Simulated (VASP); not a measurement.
CaF2: shear stress against shear

CaF2 (fluorite, Fm-3m, 13.987 Å³/atom and stress up to 0.12 GPa in the relaxed cell, cube axes along x, y and z) under an engineering shear γ in the xy plane. PBE in VASP (plane waves, PAW), 600 eV, 10×10×10 Γ-centred mesh, Gaussian smearing 0.05 eV; ions are relaxed, or left where forces stay under 0.02 eV/Å, within the symmetry of each cell. Stress is positive for a compressed cell.

Here s stands for strain and y for shear stress.

```
strain (%)  shear stress (GPa)
----------  ------------------
0.00                      0.00
0.50                     -0.15
1.00                     -0.29
1.50                     -0.44
3.00                         ?
```

Fit y of the 4 rows that show it with a straight line. Means: s 0.75000, y -0.220. About the means, the sum of products is -0.36500 and the sum of squares of s is 1.2500; the slope is their ratio. Least squares gives y = -0.001 - 0.2920·s. Residuals (row less fit): 0.001, -0.003, 0.003, -0.001; standard error 0.003 (degrees of freedom: 2). The slope gives the elastic constant C44 = 29.2 ± 0.3 GPa (± standard error of the fit, which holds the terms cut off).

Problem. Estimate the missing y (s = 3.00); what did the run itself give?

Solution. y = -0.001 - 0.2920 × 3.0 = -0.877 GPa. The calculation gives -0.88 GPa, which the fit meets to the printed digits. The row lies outside the fitted rows, so this is an extrapolation. The scatter of the fitted rows lies at the last printed digit.

Rows are the converged runs of the series near zero and its far end, less any whose ions stayed unrelaxed beside relaxed ones; series whose fitted rows scatter by over a few per cent of the range, as at a crossing or softening among them, aren't shown in this form. Most that stay on the fit to the last digits aren't either.
